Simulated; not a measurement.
**How far PBE and PBEsol part for TiO2, strain tensor (xx, yy, zz, yz, xz, xy) = (+1.09, +1.02, +0.75, −0.77, +0.36, −1.38) %**

The reference is TiO2 (space group Pbcn, No. 60; a = 4.579 Å, b = 5.575 Å, c = 4.923 Å; a cell from a computed database, its experimental status unchecked). Axes: x, y, z lie along a, b, c of the conventional cell.

(Cell as relaxed with PBE.)

Levels (PAW, earlier PAW set): PBE (420 eV, no spin-orbit coupling); PBEsol (420 eV, no spin-orbit coupling).

Each level relaxes its own structure.

| base | PBE | PBEsol |
|---|---|---|
| volume per atom | 10.47 Å³ | 10.14 Å³ |

One thing is altered: strain tensor (xx, yy, zz, yz, xz, xy) = (+1.09, +1.02, +0.75, −0.77, +0.36, −1.38) %, atoms relaxed at fixed cell.

| quantity | PBE | PBEsol |
|---|---|---|
| largest internal atomic displacement | 0.076 Å | [?] |
| shortest interatomic distance | 1.851 Å | [?] |
| energy relative to the base (free energy F) | +6.1 meV/atom | [?] |
| pressure (mean of the normal stresses, compression positive) | -4.68 GPa | [?] |

**Question.** What does PBEsol give?

**Answer.** 
- largest internal atomic displacement, PBEsol: 0.060 Å
- shortest interatomic distance, PBEsol: 1.855 Å
- energy relative to the base (free energy F), PBEsol: +7.3 meV/atom
- pressure (mean of the normal stresses, compression positive), PBEsol: -5.51 GPa

PBE's largest internal atomic displacement lies 0.016 Å above PBEsol's; PBE's shortest interatomic distance lies 0.004 Å below PBEsol's (0.2 %); PBE's energy relative to the base lies 1.2 meV/atom below PBEsol's; PBE's pressure lies 0.83 GPa above PBEsol's. Neither level is exact; PBEsol is the comparison here, not a measurement.

Whether these cells are dynamically stable was not tested. All final runs are without spin polarisation. This is not the structure that TiO2 has at room temperature and ambient pressure.
